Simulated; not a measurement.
# Effect of Se → Br on GaCuSe2

Consider GaCuSe$_{2}$ in the chalcopyrite structure (space group I-42d, No. 122; a = 5.570 Å, c = 11.075 Å).

Modification: Br takes the place of Se on all its sites, then cell and atoms are relaxed.

Level of theory: PBEsol, PAW, 420 eV (no spin-orbit coupling), earlier PAW set. Settings: 7×7×7 k-points, 0.05 eV Fermi–Dirac smearing, for the changed cell.

The density shrinks by 0.59 g/cm³, from 5.63 g/cm³ to 5.04 g/cm³ and the lattice parameter a grows by 1.6444 Å to 7.215 Å. The c/a ratio shrinks by 0.9596, from 1.988 to 1.029 and the space group is still I-42d (No. 122). The band gap goes up by 1.05 eV to 1.17 eV and the gap character becomes indirect, Γ → k = (0.286, -0.286, 0.286) in the run's primitive reciprocal basis (base: direct at Γ). The smallest direct gap increases by 1.304 eV (0.12 eV → 1.43 eV) and the width of the top valence band decreases by 0.476 eV (1.02 eV → 0.55 eV). The hole mass comes out as 1.3 mₑ along c, 2.8 mₑ across (at Γ) and the valence-band top at Γ (three highest levels, from the VBM) goes from 0.00, -0.09, -0.09 eV to 0.00, -0.98, -1.01 eV.

Cost of the whole job for the changed cell (relaxation, final SCF and bands): roughly 22 core-minutes.

Masses are band curvatures over ±0.01 Å⁻¹ around the edge. Stability against distortions was not tested. As relaxed here, GaCuBr2 is a hypothetical phase, not in the database extracts checked. No Hubbard U is applied. All final runs are without spin polarisation. GaCuBr2 changed shape or symmetry markedly on relaxing and may have left the parent's structure type. The zero or small gap of GaCuSe2 can change with the level of theory.
